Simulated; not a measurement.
bismuthene monolayer (bismuthene a predicted or substrate-bound sheet, here free), on its own PBE lattice.

```yaml
crystal:
  lattice:
    - [4.27875, 0.00000, 0.00000]
    - [-2.13938, 3.70551, 0.00000]
    - [0.00000, 0.00000, 19.74000]
  atoms:
    - { symbol: Bi, position: [0.33333, 0.66667, 0.45573] }
    - { symbol: Bi, position: [0.66667, 0.33333, 0.54427] }
```

Methods: PBE+D3(BJ) (plane waves to 420 eV, PAW); PBE+D3(BJ) with spin-orbit coupling (plane waves to 420 eV, PAW). Geometries and values that name no level are of the first. Values not marked SOC have no spin–orbit coupling. Its k-point mesh 9×9×1, Fermi–Dirac width 0.01 eV.

All levels ran on one geometry.

```csv
level,mesh,gap (eV)
PBE,9×9×1,0.58
PBE+SOC,9×9×1,0.57
```
